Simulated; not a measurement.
## A computed series for BeTe: response to strain

Start from BeTe in the zinc blende structure (space group F-43m, No. 216; a = 5.664 Å). Axes: x, y, z lie along the cube axes.

Strains are applied to the cell and any free atomic positions relax.

All numbers come from an electronic-structure code, PBE, PAW, cutoff 420 eV, no SOC.

Notes on the quantities. energy relative to the base: free energy F.

```json
[
 {"change": "base", "band gap": "2.03 eV", "gap character": "–", "energy relative to the base": "0 meV/atom"},
 {"change": "uniaxial strain ε_zz = −3.00 %", "band gap": "1.71 eV", "gap character": "indirect, Γ → M", "energy relative to the base": "+6.3 meV/atom"},
 {"change": "uniaxial strain ε_zz = −2.50 %", "band gap": "1.77 eV", "gap character": "indirect, Γ → M", "energy relative to the base": "+4.4 meV/atom"},
 {"change": "uniaxial strain ε_zz = −2.00 %", "band gap": "1.82 eV", "gap character": "indirect, Γ → M", "energy relative to the base": "+2.8 meV/atom"},
 {"change": "uniaxial strain ε_zz = −1.50 %", "band gap": "…", "gap character": "indirect, Γ → M", "energy relative to the base": "…"},
 {"change": "uniaxial strain ε_zz = −1.00 %", "band gap": "1.92 eV", "gap character": "indirect, Γ → M", "energy relative to the base": "+0.7 meV/atom"},
 {"change": "uniaxial strain ε_zz = −0.50 %", "band gap": "1.98 eV", "gap character": "indirect, Γ → M", "energy relative to the base": "+0.2 meV/atom"},
 {"change": "uniaxial strain ε_zz = +0.50 %", "band gap": "2.02 eV", "gap character": "indirect, Γ → X", "energy relative to the base": "+0.2 meV/atom"},
 {"change": "uniaxial strain ε_zz = +2.00 %", "band gap": "2.00 eV", "gap character": "indirect, Γ → X", "energy relative to the base": "+2.7 meV/atom"},
 {"change": "uniaxial strain ε_zz = +3.00 %", "band gap": "1.98 eV", "gap character": "indirect, Γ → X", "energy relative to the base": "+6.0 meV/atom"}
]
```

Task: What belongs in the blanks?

Result: 
- uniaxial strain ε_zz = −1.50 %, band gap: 1.87 eV
- uniaxial strain ε_zz = −1.50 %, energy relative to the base: +1.6 meV/atom

Spin-orbit coupling, missing from the scalar runs, can matter with Te. Stability against distortions was not tested. Labels are those of the standard path for the cell's own space group.
